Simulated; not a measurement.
A 241-atom cell of O vacancy + O vacancy in alpha quartz, charge +1, off equilibrium (a step of a relaxation). Calculation: PBE, PAW (plane waves to 420 eV). Γ-point k-points, spin-polarised from a moment of 1 μB. The relaxation began from the geometry relaxed at the charge before, with small random moves.

```
241
Lattice="15.063 0.000 0.000 -7.532 13.045 0.000 0.000 0.000 16.529" Properties=species:S:1:pos:R:3 pbc="T T T"
Si    -1.150     2.283     1.905
Si     2.440    -0.096     3.624
Si     1.362     2.334     0.020
O      0.294     2.023     1.254
O      1.540     0.964     4.465
O      0.701     3.462     4.665
O      3.345     0.684     2.519
O      2.805     2.583     0.706
Si    -1.222     2.055     7.338
Si     2.396    -0.025     9.158
Si     1.295     2.173     5.506
O     -1.052     3.234     8.445
O      0.200     1.737     6.617
O      1.458     1.061     9.921
O      0.843     3.616    10.302
O      3.276     0.704     7.997
O      2.680     2.615     6.227
Si    -1.196     2.090    12.852
Si     2.364     0.000    14.745
Si     1.326     2.245    11.027
O     -1.057     3.256    13.984
O      0.243     1.802    12.157
O      1.397     1.079    15.515
O      0.866     3.680    15.799
O      3.296     0.733    13.634
O      2.758     2.533    11.734
Si    -3.765     6.417     1.790
Si    -0.215     4.510     3.837
Si    -1.226     6.632     0.004
O     -3.681     7.641     2.863
O     -2.294     6.145     1.141
O     -1.551     7.556     4.416
O      0.690     5.244     2.708
O      0.202     6.932     0.721
Si    -3.674     6.322     7.264
Si    -0.101     4.323     9.189
Si    -1.133     6.343     5.387
O     -3.428     7.496     8.356
O     -2.284     5.936     6.451
O     -1.061     5.426     9.894
O     -1.668     7.975    10.294
O      0.860     5.027     8.074
O      0.255     6.717     6.131
Si    -3.714     6.414    12.848
Si    -0.106     4.371    14.684
Si    -1.194     6.602    11.017
O     -3.591     7.574    13.983
O     -2.272     6.139    12.146
O     -1.070     5.451    15.425
O     -1.718     8.005    15.829
O      0.833     5.080    13.569
O      0.245     6.892    11.710
Si    -6.224    10.726     1.800
Si    -2.578     8.562     3.615
Si    -3.711    10.953     0.004
O     -6.127    11.944     2.877
O     -4.768    10.445     1.137
O     -3.351     9.540     4.640
O     -4.111    12.113     4.612
O     -1.677     9.384     2.551
O     -2.271    11.222     0.709
Si    -6.224    10.755     7.334
Si    -2.595     8.654     9.146
Si    -3.642    10.868     5.540
O     -6.107    11.920     8.462
O     -4.782    10.482     6.633
O     -3.602     9.718     9.861
O     -4.135    12.302    10.221
O     -1.651     9.395     8.047
O     -2.272    11.310     6.293
Si    -6.205    10.793    12.840
Si    -2.644     8.695    14.679
Si    -3.692    10.925    10.966
O     -6.096    11.939    13.998
O     -4.770    10.533    12.121
O     -3.592     9.816    15.374
O     -4.216    12.345    15.863
O     -1.684     9.369    13.555
O     -2.249    11.179    11.671
Si     3.858     2.072     1.846
Si     7.410     0.010     3.661
Si     6.343     2.277    -0.023
O      3.961     3.218     2.998
O      5.296     1.815     1.139
O      6.468     1.138     4.354
O      5.859     3.682     4.820
O      8.356     0.687     2.518
O      7.796     2.538     0.665
Si     3.783     2.090     7.321
Si     7.418     0.004     9.251
Si     6.314     2.280     5.505
O      3.957     3.229     8.463
O      5.192     1.789     6.575
O      6.462     1.109     9.953
O      5.822     3.650    10.338
O      8.343     0.696     8.101
O      7.731     2.532     6.258
Si     3.811     2.084    12.891
Si     7.391    -0.012    14.675
Si     6.322     2.285    11.067
O      3.922     3.267    14.002
O      5.257     1.804    12.204
O      6.440     1.108    15.377
O      5.859     3.661    15.805
O      8.352     0.667    13.549
O      7.760     2.577    11.767
Si     1.296     6.511     1.839
Si     4.911     4.350     3.680
Si     3.777     6.603     0.026
O      1.545     7.739     2.860
O      2.679     6.062     1.118
O      3.953     5.473     4.367
O      3.349     8.014     4.812
O      5.852     5.021     2.536
O      5.183     6.909     0.775
Si     1.337     6.388     7.337
Si     4.900     4.338     9.187
Si     3.850     6.633     5.507
O      1.386     7.624     8.389
O      2.779     6.145     6.640
O      3.917     5.437     9.869
O      3.297     7.973    10.253
O      5.857     5.038     8.070
O      5.286     6.888     6.216
Si     1.323     6.450    12.845
Si     4.906     4.363    14.686
Si     3.809     6.615    10.986
O      1.452     7.633    13.954
O      2.758     6.163    12.143
O      3.963     5.474    15.405
O      3.265     7.990    15.883
O      5.833     5.047    13.536
O      5.257     6.890    11.671
Si    -1.197    10.771     1.844
Si     2.443     8.794     3.710
Si     1.304    10.988     0.009
O     -1.082    11.937     2.974
O      0.249    10.508     1.154
O      1.408     9.800     4.456
O      0.833    12.375     4.791
O      3.424     9.627     2.723
O      2.746    11.268     0.710
Si    -1.187    10.812     7.401
Si     2.361     8.702     9.141
Si     1.312    11.014     5.537
O     -1.077    11.935     8.565
O      0.254    10.574     6.689
O      1.433     9.813     9.878
O      0.853    12.359    10.362
O      3.312     9.393     8.015
O      2.770    11.288     6.204
Si    -1.196    10.745    12.837
Si     2.392     8.717    14.716
Si     1.326    10.957    11.037
O     -1.093    11.925    13.958
O      0.256    10.470    12.161
O      1.424     9.822    15.411
O      0.797    12.357    15.825
O      3.393     9.427    13.647
O      2.765    11.207    11.749
Si     8.835     2.077     1.827
Si    12.474     0.124     3.746
Si    11.368     2.360     0.052
O      8.935     3.243     2.961
O     10.306     1.843     1.164
O     11.379     1.055     4.493
O     10.860     3.647     4.782
O     13.512     1.128     2.939
O     12.782     2.717     0.843
Si     8.797     2.089     7.404
Si    12.412     0.001     9.196
Si    11.304     2.286     5.560
O      8.908     3.260     8.527
O     10.257     1.871     6.721
O     11.468     1.124     9.891
O     10.860     3.670    10.317
O     13.337     0.688     8.043
O     12.779     2.556     6.201
Si     8.842     2.059    12.868
Si    12.457     0.035    14.712
Si    11.347     2.287    11.023
O      8.999     3.186    14.031
O     10.277     1.805    12.150
O     11.598     1.189    15.482
O     10.872     3.724    15.860
O     13.389     0.714    13.569
O     12.789     2.560    11.727
Si     6.307     6.420     1.845
Si     9.887     4.347     3.672
Si     8.789     6.613    -0.054
O      6.460     7.564     2.991
O      7.721     6.164     1.087
O      8.928     5.446     4.384
O      8.361     8.006     4.818
O     10.855     5.053     2.562
O     10.246     6.833     0.634
Si     6.342     6.423     7.370
Si     9.921     4.353     9.176
Si     8.836     6.617     5.515
O      6.443     7.590     8.501
O      7.793     6.165     6.678
O      9.012     5.522     9.835
O      8.357     8.036    10.323
O     10.883     4.970     8.004
O     10.310     6.845     6.170
Si     6.327     6.412    12.803
Si     9.911     4.352    14.690
Si     8.848     6.644    11.002
O      6.468     7.590    13.916
O      7.764     6.122    12.099
O      8.906     5.447    15.347
O      8.334     8.008    15.780
O     10.855     5.032    13.553
O     10.280     6.902    11.724
Si     3.884    10.878     1.802
Si     7.407     8.686     3.684
Si     6.340    10.935    -0.062
O      4.168    12.200     2.715
O      5.258    10.445     1.051
O      6.449     9.802     4.379
O      5.846    12.351     4.806
O      8.354     9.371     2.550
O      7.783    11.169     0.645
Si     3.819    10.784     7.346
Si     7.396     8.712     9.195
Si     6.333    10.965     5.511
O      3.933    11.923     8.502
O      5.264    10.514     6.649
O      6.448     9.825     9.909
O      5.840    12.374    10.323
O      8.334     9.383     8.042
O      7.782    11.234     6.192
Si     3.840    10.802    12.901
Si     7.416     8.698    14.624
Si     6.335    10.998    11.036
O      3.929    12.007    14.005
O      5.284    10.548    12.197
O      6.444     9.810    15.304
O      5.870    12.353    15.820
O      8.387     9.393    13.521
O      7.784    11.279    11.719
```

Problem. Which atoms (counted from 1) feel the largest forces, and how much energy is released by the end of this relaxation?

Solution. 
```json
[
 {"atom": "Si37", "Fx": "-0.02", "Fy": "-0.20", "Fz": "-0.14", "size (eV/Å)": "0.25"},
 {"atom": "Si28", "Fx": "0.08", "Fy": "0.15", "Fz": "0.13", "size (eV/Å)": "0.21"},
 {"atom": "O169", "Fx": "0.16", "Fy": "-0.08", "Fz": "0.08", "size (eV/Å)": "0.20"}
]
```
Relaxation lowers the energy by 0.022 eV.
